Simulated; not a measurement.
## Sn: response to strain

Take Sn (space group I4_1/amd, No. 141; a = 5.9496 Å, c = 3.2135 Å; relaxed with 0.1 eV smearing) as the base. Axes: x, y, z lie along a, b, c of the conventional cell.

Strains are applied to the cell and any free atomic positions relax; under biaxial strain the out-of-plane vector relaxes too; under stress the whole cell relaxes.

Levels (PAW, earlier PAW set): PBE (420 eV, no SOC); r2SCAN (500 eV, scalar-relativistic without spin-orbit coupling).

The base cell above is that of PBE; each level relaxes its own structures.

Notes on the quantities. energy relative to the base: free energy F.

```json
[
 {"case": "biaxial strain −4.86 %, plane normal [001], relaxed out of plane", "energy relative to the base, PBE": "+44 meV/atom", "energy relative to the base, r2SCAN": "+46 meV/atom"},
 {"case": "biaxial strain −1.82 %, plane normal [001], relaxed out of plane", "energy relative to the base, PBE": "+5.6 meV/atom", "energy relative to the base, r2SCAN": "+6.3 meV/atom"},
 {"case": "biaxial strain −0.69 %, plane normal [001], relaxed out of plane", "energy relative to the base, PBE": "+0.8 meV/atom", "energy relative to the base, r2SCAN": "+0.9 meV/atom"},
 {"case": "biaxial strain +1.04 %, plane normal [001], relaxed out of plane", "energy relative to the base, PBE": "+1.8 meV/atom", "energy relative to the base, r2SCAN": "+2.1 meV/atom"},
 {"case": "isotropic strain +1.24 %", "energy relative to the base, PBE": "+5.5 meV/atom", "energy relative to the base, r2SCAN": "+6.1 meV/atom"},
 {"case": "uniaxial strain ε_yy = −2.88 %", "energy relative to the base, PBE": "+4.3 meV/atom", "energy relative to the base, r2SCAN": "+5.7 meV/atom"},
 {"case": "uniaxial strain ε_yy = −0.83 %", "energy relative to the base, PBE": "+0.4 meV/atom", "energy relative to the base, r2SCAN": "+0.5 meV/atom"},
 {"case": "uniaxial stress, 2 GPa compression along z", "energy relative to the base, PBE": "+4.0 meV/atom", "energy relative to the base, r2SCAN": "+3.6 meV/atom"}
]
```

The two levels differ by at most about 2.5 meV/atom. They put the cases in the same order.

A biaxial case was relaxed in a doubled cell and then solved in the primitive one. Beyond what the load breaks, stability against distortions was not tested.
